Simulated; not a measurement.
ScAl (Pm-3m), PBEsol, DFPT electron-phonon coupling, linearised Boltzmann equation: phonon-limited resistivity 15.7 μΩ·cm at 300 K, 21.7 μΩ·cm at 400 K, current-weighted mean free path 13.0 nm, Drude plasma energy 3.50 eV.

Q: Estimate the electronic thermal conductivity at 300 K by the Wiedemann-Franz law (L₀ = 2.44×10⁻⁸ W·Ω/K²).

A: L₀T/ρ = 2.44×10⁻⁸ × 300/(15.7×10⁻⁸) = 46.6 W/(m·K). Inelastic scattering puts the true Lorenz number somewhat under L₀ near and below the Debye temperature.

Q: What temperature coefficient of resistance follows, and how does it compare with 1/T?

A: (ρ₄₀₀ − ρ₃₀₀)/(100 K × ρ₃₀₀) = 3.82×10⁻³ K⁻¹, against 1/T = 3.33×10⁻³ K⁻¹ for a resistivity proportional to T. It lies higher because phonons are still being populated at 300 K; impurities would add a constant and lower it.

Q: What is the classical skin depth at 100 GHz (nonmagnetic, μ₀ = 1.257×10⁻⁶ H/m)?

A: δ = √(ρ/(π f μ₀)) = 631 nm.

A metal at this level (no band gap). Only scattering by harmonic phonons is included (no impurities, grain boundaries, electron-electron scattering or thermal expansion). Spin-orbit coupling is left out. Halving the electron mesh (24x24x24) moves the resistivity by up to 3 % at 300 K, the mean free path by up to 2 %. Smearing 0.20 eV; phonons on a 4x4x4 q mesh, which this run doesn't test.

Computed structure with no diffraction record at hand here (it may be known, metastable or hypothetical): ScAl (Pm-3m).
